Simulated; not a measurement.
Start from HfS2 in the CdI2 type structure (space group P-3m1, No. 164; layered, stacked along the Cartesian z axis).

```yaml
crystal:
  lattice:
    - [3.60570, 0.00000, 0.00000]
    - [-1.80285, 3.12262, 0.00000]
    - [0.00000, 0.00000, 5.76762]
  atoms:
    - { symbol: Hf, position: [0.00000, 0.00000, 0.00000] }
    - { symbol: S, position: [0.33333, 0.66667, 0.25252] }
    - { symbol: S, position: [0.66667, 0.33333, 0.74748] }
```

Cartesian axes are those of the cell as printed.

Level of theory: PBE-D3(BJ) (PAW; 420 eV plane waves; scalar-relativistic without spin-orbit coupling).

Before the change:

```
Property              Result
-------------------  -------
Smallest direct gap  1.81 eV
Band gap             0.85 eV
```

It is then changed as follows: the cell is compressed by 1.50 % along x with no lateral relaxation, atoms relaxed at fixed cell.

### Question
What happens to the smallest direct gap?

### Answer
The smallest direct gap falls by 0.07 eV (1.81 eV → 1.74 eV).

### Question
Estimate the effect on the band gap.

### Answer
The band gap decreases by 0.09 eV to 0.76 eV.

### Question
What does the calculation give for the energy relative to the base after the change?

### Answer
The energy goes up by 2.3 meV/atom.

With Hf present, leaving out spin-orbit coupling can change the band edges. The cells carry an imposed strain or load. Whether these cells are dynamically stable was not tested.
